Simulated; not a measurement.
Substrate model: beta-cristobalite SiO2(111) with single silanols, 2x2 cell, lowest Si atoms H-capped and held; cell 10.3 x 10.3 Å at 60°; in-plane lattice constant set by hand; about 7 Å thick over the host's atoms, 24 atoms held. Computed with PBE-D3(BJ) (plane waves to 420 eV, PAW). Sampling: 1x1x1 k points. The slab states were run without spin polarisation. A thicker slab, a larger cell or a denser mesh can move such energies by a tenth of an eV or more. Energies are static: no zero-point or thermal part. Each state was relaxed from one prepared geometry.

One AlH3 a cell is brought to beta-cristobalite SiO2(111) with single silanols. Relaxed result near the molecule:

```
atom     x (Å)  y (Å)   z (Å)
------  ------  -----  ------
O(28)   11.106  5.180   7.468
O(41)    8.541  5.643   7.151
O(50)    7.709  4.295   9.229
H(51)    6.932  4.005   9.739
O(52)   12.804  4.160   9.234
H(53)   11.967  3.990   9.721
O(54)    9.990  8.723   9.226
H(55)    9.828  7.804   9.534
Al(a0)   9.176  4.798  10.459
H(a1)    8.355  4.592  11.812
H(a2)   10.342  3.723  10.133
H(a3)    9.530  6.298   9.991
```

### Question
What is the adsorption energy against the free AlH3 and the slab before, and how much of it is dispersion?

### Answer
-1.36 eV (negative: bound); the D3 term gives -0.24 eV of it. Bonds to the surface: O(50)-Al(a0) 1.98 Å.

Here AlH3 is the monomer. The cristobalite slab is an idealised model of a hydroxylated silica surface, not a relaxed bulk phase.
